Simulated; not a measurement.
Unnamed-code run on Al₃Ni₂ (P3m1, 5 atoms in the cell): self-consistent single point.

Level of theory: LDA (PW92), default PAW files made with PBE (plane waves; the unnamed code).

The change in words: lattice scaled by 0.98; kpoints.mp_grid.grid: 10 10 7 → 9 9 6; scf.occupations.width: 0.0073 Ry → 0.0037 Ry. Reference geometry:
```
Al3Ni2
1.0
    4.00618     0.00000     0.00000
   -2.00309     3.46946     0.00000
    0.00000     0.00000     4.89550
Al Ni
3 2
Direct
  0.00000   0.00000   0.01021
  0.33333   0.66667   0.64808
  0.66667   0.33333   0.35192
  0.33333   0.66667   0.14657
  0.66667   0.33333   0.85343
```

Reference input (self-consistent single point, DFT, LDA (PW92), plane waves, default PAW files made with PBE): basis.ecutwfc = 30.9 Ry; kpoints.mp_grid.grid = 10 10 7; hamiltonian.xc = lda; hamiltonian.pseudopotentials = {kind: paw} (the program's default PAW files); scf.occupations.method = fermi_dirac; scf.occupations.width = 0.0073 Ry. This run's input differs from it in these lines:

Unnamed-code input:
```diff
@@ -2,5 +2,5 @@
   lattice:
-    - [4.00618300, 0.00000000, 0.00000000]
-    - [-2.00309100, 3.46945600, 0.00000000]
-    - [0.00000000, 0.00000000, 4.89550300]
+    - [3.92605900, 0.00000000, 0.00000000]
+    - [-1.96302900, 3.40006700, 0.00000000]
+    - [0.00000000, 0.00000000, 4.79759300]
   atoms:
@@ -15,3 +15,3 @@
   mp_grid:
-    grid: [10, 10, 7]
+    grid: [9, 9, 6]
 hamiltonian:
@@ -23,3 +23,3 @@
     method: fermi_dirac
-    width: 0.0073 Ry
+    width: 0.0037 Ry
 output:
```

The program printed (abridged):

```
SCF iter   1: F=—  HF=-13088.676657 eV  |F-HF|=—  |Δ(HF+E_count)|=         —  Δρ=1.20e-2  dr2=4.19e-2  ethr=1.77e-3  ⟨swp⟩=6.5  Hψ=8013  notcnv=0
all-band conjugate gradients solve this SCF's bands
preconditioner: auto → Kerker (q_TF=auto, 2.572 Å⁻¹)
SCF iter   2: F=—  HF=-13088.667115 eV  |F-HF|=—  |Δ(HF+E_count)|=   9.54e-3  Δρ=3.22e-3  dr2=7.43e-3  ethr=9.31e-5  ⟨swp⟩=2.3  Hψ=3328  notcnv=0  defer=56
   [... lines left out ...]
SCF iter   5: F=—  HF=-13088.664845 eV  |F-HF|=—  |Δ(HF+E_count)|=   2.72e-5  Δρ=9.17e-5  dr2=8.05e-6  ethr=2.65e-7  ⟨swp⟩=2.2  Hψ=2582  notcnv=0  defer=56
SCF iter   6: F=—  HF=-13088.664849 eV  |F-HF|=—  |Δ(HF+E_count)|=   4.14e-6  Δρ=4.69e-5  dr2=1.24e-6  ethr=1.79e-8  ⟨swp⟩=2.4  Hψ=2666  notcnv=0  defer=56
SCF iter   7: F=—  HF=-13088.664849 eV  |F-HF|=—  |Δ(HF+E_count)|=   3.90e-8  Δρ=2.80e-5  dr2=3.17e-7  ethr=2.75e-9  ⟨swp⟩=2.1  Hψ=2426  notcnv=0  defer=56
SCF iter   8: F=-13088.664849 eV  HF=-13088.664849 eV  |F-HF|=8.83e-9  |Δ(HF+E_count)|=   2.70e-8  Δρ=6.43e-6  dr2=1.95e-8  ethr=2.22e-10  ⟨swp⟩=7.4  Hψ=7761  notcnv=0
SCF 1 converged in 8 iterations: F = -13088.664849 eV  dr2 = 1.95e-8
Free energy (F): -13088.664849 eV
Internal energy: -13088.652248 eV  (E = F + TS)
E sigma→0 (E₀):  -13088.658548 eV
Entropy (-TS):   -0.012601 eV (-2.520 meV/atom)
Fermi energy:    11.830580 eV
--- Forces (eV/Å), atoms counted from 1 ---
  atom   1  Al     0.00000000     0.00000000    -0.22789607
  atom   2  Al    -0.00000000     0.00000000     0.04446315
  atom   3  Al     0.00000000    -0.00000000     0.10454192
  atom   4  Ni     0.00000000    -0.00000000     0.03720936
  atom   5  Ni    -0.00000000     0.00000000     0.04167951
--- Stress (GPa, compression-positive) ---
        3.539521      -0.000000      -0.000000
        0.000000       3.539521       0.000000
       -0.000000       0.000000       3.406082
  P = ⅓ Tr σ = 3.4950 GPa (34.950 kbar)
  The stress holds the Pulay correction. Without it, at fixed plane waves, as pw.x and ABINIT print it: P = 3.4062 GPa
```

The run converged in 8 iterations. Against the reference run the free energy is nearly the same (within 1 meV/atom), the pressure goes from -5.45 to 3.50 GPa and the largest force goes from 0.204 to 0.228 eV/Å.

The starting cell comes from a database of computed structures (which also holds hypothetical and non-ambient phases and stackings), without a prior relaxation at this level. Its lattice was rescaled by up to half a per cent. One atom was moved a little off its site on purpose. For this run, on top of that: lattice scaled by 0.98. Spin polarisation is off. With a pressure of about 3 GPa the cell is away from its equilibrium volume at this level. The unnamed code's pressure includes its estimate of the finite-basis (Pulay) stress.
